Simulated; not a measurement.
```xyz
3
Lattice="2.1410 1.2361 7.0351 -2.1410 1.2361 7.0351 0.0000 -2.4722 7.0351" Properties=species:S:1:pos:R:3 pbc="T T T"
Pb     0.0000     0.0000     0.0000
I      0.0000     0.0000    16.0507
I      0.0000     0.0000     5.0545
```

Computed with PBEsol+D3BJ with spin-orbit coupling, rigid bands (plane waves, PAW). Condition of this run: biaxial stress xx = yy = 1 GPa (compression positive) (the target of the relaxation). Cell: cell and atoms relaxed with PBEsol+d3bj, then loaded as said.

What conductivity effective mass do dilute electrons have at 300 K?

0.23 (x), 0.23 (y), 1.25 (z) mₑ.

Predict the hole conductivity mass (n e² τ/σ) at 300 K, by direction if it differs.

0.37 (x), 0.37 (y), 0.33 (z) mₑ.

And the band gap?

1.18 eV at this level; semilocal functionals usually fall short of the measured gap.

Rigid bands, one relaxation time for all states, no polarons. Geometry: cell and atoms relaxed with PBEsol+D3(BJ).

PBEsol with a dispersion correction tends to overbind, so the cell can be several per cent short, in bad cases over ten, which usually narrows a gap: PbI2 under load (space group R-3m).
